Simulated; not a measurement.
**Worked example: self-consistent single point of Ga₂O₃ (R-3c, 10 atoms in the cell) in the unnamed code**

Method of the run: PBE, PAW files (plane waves; the unnamed code).

This input was run:

Unnamed-code input:
```yaml
crystal:
  lattice:
    - [2.51619100, 1.45272300, 4.51493500]
    - [-2.51619100, 1.45272300, 4.51493500]
    - [0.00000000, -2.90544700, 4.51493500]
  atoms:
    - { symbol: Ga, position_ang: [0.00000000, -0.00000086, 11.58879971] }
    - { symbol: Ga, position_ang: [0.00000000, -0.00000014, 1.95600529] }
    - { symbol: Ga, position_ang: [0.00000000, -0.00000064, 8.72840779] }
    - { symbol: Ga, position_ang: [-0.00000000, -0.00000036, 4.81639721] }
    - { symbol: O, position_ang: [0.76280846, 1.58422343, 5.64366875] }
    - { symbol: O, position_ang: [-0.76280846, -1.58422443, 7.90113625] }
    - { symbol: O, position_ang: [-1.75338254, -0.13150093, 5.64366875] }
    - { symbol: O, position_ang: [1.75338254, 0.13149993, 7.90113625] }
    - { symbol: O, position_ang: [0.99057407, -1.45272375, 5.64366875] }
    - { symbol: O, position_ang: [-0.99057407, 1.45272275, 7.90113625] }
basis:
  ecutwfc: 30.9 Ry
kpoints:
  mp_grid:
    grid: [4, 4, 4]
hamiltonian:
  xc: pbe
  pseudopotentials:
    paw: { folder: ./paw }
    kind: paw
scf:
  occupations:
    method: fixed
output:
  forces: true
  eigenvalues: true
  stress: true
```

Output, abridged:

```
WARN dft: RAYON_NUM_THREADS=1 ignored (pool sized by the plan → 1); use --threads N
Pseudopotentials: kind: paw
Pseudopotential: Ga, paw, valence charge 13
Pseudopotential: O, paw, valence charge 6
Crystal: 10 atoms, lattice volume = 99.021 Å³
Basis set: ecut = 420.4159175005146 eV, 1911 PW (Γ), exchange–correlation on 72×72×72 points (8 copies of the dense FFT grid, shifted against one another)
Bands: 54, of which v1, the nominal top of the filled ones, is band 44 counted from 1 (43 counted from 0)
Symmetry: 12 space group operations
Space group: R-3c (ITA 167), of the structure as read, at distance tolerance 4.6e-5 Å
k-points: 13 of 64
Initial density: superposition of atomic densities (chi_scale 0.1, normalization cell, long waves kept (reshape's long-wave potential 0.01 eV rms))
Initial wavefunctions: pseudopotential atomic-orbital guess
Eigensolver: davidson
Functional: x = pbe(κ = 0.804, μ = 0.2195149727645171), c = pbe(β = 0.06672455060314922)
SCF iter   1: F=—  HF=-18542.059886 eV  |F-HF|=—  |Δ(HF+E_count)|=         —  Δρ=1.23e-1  dr2=6.61e0  ethr=3.10e-3  ⟨swp⟩=4.1  Hψ=2066  notcnv=0  defer=72
all-band conjugate gradients solve this SCF's bands
preconditioner: auto → Resta (q_TF=auto, 2.675 Å⁻¹)
SCF iter   2: F=—  HF=-18540.383971 eV  |F-HF|=—  |Δ(HF+E_count)|=    1.68e0  Δρ=5.60e-2  dr2=1.35e0  ethr=3.10e-3  ⟨swp⟩=2.0  Hψ=1364  notcnv=0  defer=82
SCF iter   3: F=—  HF=-18539.883325 eV  |F-HF|=—  |Δ(HF+E_count)|=   5.01e-1  Δρ=1.53e-2  dr2=1.57e-1  ethr=1.54e-3  ⟨swp⟩=3.0  Hψ=1014  notcnv=0  defer=94
SCF iter   4: F=—  HF=-18539.829657 eV  |F-HF|=—  |Δ(HF+E_count)|=   5.37e-2  Δρ=4.50e-3  dr2=1.68e-2  ethr=1.79e-4  ⟨swp⟩=2.0  Hψ=1172  notcnv=0  defer=104
SCF iter   5: F=—  HF=-18539.841318 eV  |F-HF|=—  |Δ(HF+E_count)|=   1.17e-2  Δρ=2.46e-3  dr2=4.66e-3  ethr=1.91e-5  ⟨swp⟩=2.0  Hψ=1213  notcnv=0  defer=104
SCF iter   6: F=—  HF=-18539.843973 eV  |F-HF|=—  |Δ(HF+E_count)|=   2.65e-3  Δρ=3.88e-4  dr2=1.42e-4  ethr=5.30e-6  ⟨swp⟩=2.0  Hψ=1168  notcnv=0  defer=104
SCF iter   7: F=—  HF=-18539.844199 eV  |F-HF|=—  |Δ(HF+E_count)|=   2.27e-4  Δρ=7.42e-5  dr2=6.68e-6  ethr=1.62e-7  ⟨swp⟩=2.0  Hψ=1219  notcnv=0  defer=80
SCF iter   8: F=—  HF=-18539.844227 eV  |F-HF|=—  |Δ(HF+E_count)|=   2.80e-5  Δρ=1.77e-5  dr2=3.69e-7  ethr=7.59e-9  ⟨swp⟩=2.0  Hψ=1271  notcnv=0  defer=54
SCF iter   9: F=-18539.844228 eV  HF=-18539.844228 eV  |F-HF|=6.17e-9  |Δ(HF+E_count)|=   4.32e-7  Δρ=3.37e-6  dr2=1.14e-8  ethr=1.14e-10  ⟨swp⟩=10.4  Hψ=3451  notcnv=0
SCF 1 converged in 9 iterations: F = -18539.844228 eV  dr2 = 1.14e-8
SCF converged after 9 iterations
Free energy (F): -18539.844228 eV
Harris-Foulkes:  -18539.844228 eV  (|F-HF|=6.17e-9)
Internal energy: -18539.844228 eV  (E = F + TS)
E sigma→0 (E₀):  -18539.844228 eV
Fermi energy:    8.754192 eV
--- Per-component energies (eV) ---
  E_band       = -22.142558
  E_kinetic    = 1463.685442
  E_local      = -6494.619887  (includes V_loc(G=0)·N_el)
  E_nonlocal   = -31.039380
  E_hartree    = 3884.017514
  E_xc         = -677.066754
  E_vxc        = -766.489543  (∫ρ·V_xc dr)
  E_paw        = -8985.094617  (= ΣΔE_a)
  E_vpaw       = -1961.719171  (= ΣTr[D̂ρ^β])
  E_aug_tail   = 0.003825  (compensation charges beyond the density's cutoff)
  E_ewald      = -7699.730369
  E_smearing   = -0.000000  (= −TS)
  E_closure    = 0.000000  (closes the sum)
  Σ components = -18539.844228   (vs F -18539.844228, Δ=0.00e0)
--- Forces (eV/Å), atoms counted from 1 ---
  atom   1  Ga    -0.00000000    -0.00000000     0.04278751
  atom   2  Ga     0.00000000     0.00000000    -0.04278751
  atom   3  Ga    -0.00000000     0.00000000    -0.04278751
  atom   4  Ga     0.00000000    -0.00000000     0.04278751
  atom   5  O      0.00282755    -0.00489745    -0.00000000
  atom   6  O     -0.00282755     0.00489745     0.00000000
  atom   7  O      0.00282755     0.00489745     0.00000000
  atom   8  O     -0.00282755    -0.00489745    -0.00000000
  atom   9  O     -0.00565509    -0.00000000     0.00000000
  atom  10  O      0.00565509     0.00000000    -0.00000000
  max |Σ_I F_I| component: 1.39e-17 eV/Å
--- Stress (GPa, compression-positive) ---
        3.309848       0.000000      -0.000000
        0.000000       3.309848       0.000000
       -0.000000       0.000000       3.281829
  P = ⅓ Tr σ = 3.3005 GPa (33.005 kbar)
  The stress holds the Pulay correction. Without it, at fixed plane waves, as pw.x and ABINIT print it: P = 2.8189 GPa
--- Band table (eV; the first three rows and the last of 13) ---
  k-point 0: bands = ["-9.9975", "-8.0982", "-8.0982", "-8.0571", "-8.0427", "-8.0427", "-3.9268", "-3.9268", "-3.8433", "-3.8433", "-3.7788", "-3.7438", "-3.7024", "-3.7024", "-3.6704", "-3.6704", "-3.6229", "-3.6229", "-3.5555", "-3.5515", [...]
  k-point 1: bands = ["-9.7310", "-8.3676", "-8.1242", "-8.1107", "-8.0640", "-8.0363", "-3.8987", "-3.8896", "-3.8312", "-3.8312", "-3.7774", "-3.7479", "-3.6988", "-3.6907", "-3.6882", "-3.6836", "-3.6375", "-3.6281", "-3.5788", "-3.5554", [...]
  k-point 2: bands = ["-9.0601", "-9.0601", "-8.1475", "-8.1475", "-8.0604", "-8.0604", "-3.8665", "-3.8665", "-3.7846", "-3.7846", "-3.7606", "-3.7606", "-3.7551", "-3.7551", "-3.6667", "-3.6667", "-3.6373", "-3.6373", "-3.5500", "-3.5500", [...]
  k-point 12: bands = ["-9.1450", "-9.1450", "-8.0730", "-8.0730", "-8.0730", "-8.0730", "-3.8478", "-3.8478", "-3.8478", "-3.8478", "-3.8333", "-3.8333", "-3.7150", "-3.7150", "-3.7150", "-3.7150", "-3.5645", "-3.5645", "-3.5645", "-3.5645", [...]
```

The run converged in 9 iterations.

The starting cell comes from a database of computed structures (which also holds hypothetical and non-ambient phases and stackings), without a prior relaxation at this level. Its lattice was rescaled by a random factor within 2.5 % of one. With a pressure of about 3 GPa the cell is away from its equilibrium volume at this level. The unnamed code's pressure includes its estimate of the finite-basis (Pulay) stress.
